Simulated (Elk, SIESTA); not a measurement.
An Elk input for a self-consistent single point of TiAl (P1, 2 atoms in the cell) (DFT, LDA (PW92), all-electron FP-LAPW, Elk's shipped species files, APW+lo basis with extra local orbitals):

```
tasks
  0

rgkmax
  7.5

gmaxvr
  14.0

nxlo
  2

lorbcnd
  .true.

lmaxi
  3

swidth
  0.00499791

maxscl
  100

avec
    5.3479249327    0.0000000000    0.0000000000
    0.0000000000    5.3479249327    0.0000000000
    0.0000000000    0.0000000000    7.6911853272

sppath
  './'

atoms
  2
  'Ti.in'
  1
  0.0037170000  -0.0153700000  0.0118520000    0.0 0.0 0.0
  'Al.in'
  1
  0.4962830000  0.5153700000  0.4881480000    0.0 0.0 0.0

ngridk
  8 8 6
```

Task: Write the same calculation as an input for SIESTA.

Result: One input that does it (others would too):

```
# files in the folder: Ti.psml Al.psml (PseudoDojo LDA standard)
SystemName  TiAl
SystemLabel TiAl

NumberOfAtoms                2
NumberOfSpecies              2
%block ChemicalSpeciesLabel
  1 22 Ti
  2 13 Al
%endblock ChemicalSpeciesLabel
LatticeConstant              1.0 Bohr
%block LatticeVectors
     5.347924933    0.000000000    0.000000000
     0.000000000    5.347924933    0.000000000
     0.000000000    0.000000000    7.691185327
%endblock LatticeVectors
AtomicCoordinatesFormat      Fractional
%block AtomicCoordinatesAndAtomicSpecies
     0.003717000   -0.015370000    0.011852000  1
     0.496283000    0.515370000    0.488148000  2
%endblock AtomicCoordinatesAndAtomicSpecies

XC.functional                LDA
XC.authors                   PW92
PAO.BasisSize                TZP
PAO.EnergyShift              0.01 Ry
MeshCutoff                   300 Ry
%block kgrid.MonkhorstPack
    8   0   0  0.0
    0   8   0  0.0
    0   0   6  0.0
%endblock kgrid.MonkhorstPack
OccupationFunction           FD
ElectronicTemperature        136.0 meV

MaxSCFIterations             150
SCF.Mixer.Method             Pulay
SCF.Mixer.Weight             0.2
SCF.Mixer.History            8
SCF.DM.Tolerance             1.0E-04
Diag.ParallelOverK           true
WriteForces                  true
Charge.Mulliken              end
```

Basis settings and potentials, where a program has them, do not carry over. This input uses DFT, LDA PW92, numerical atomic orbitals TZP, PseudoDojo LDA standard norm-conserving potentials (rewritten from UPF to PSML). LDA parametrisations can differ slightly between programs.

The starting cell has typed, rounded lattice constants, without a prior relaxation at this level. Its atoms were displaced at random from the sites of space group no. 123.
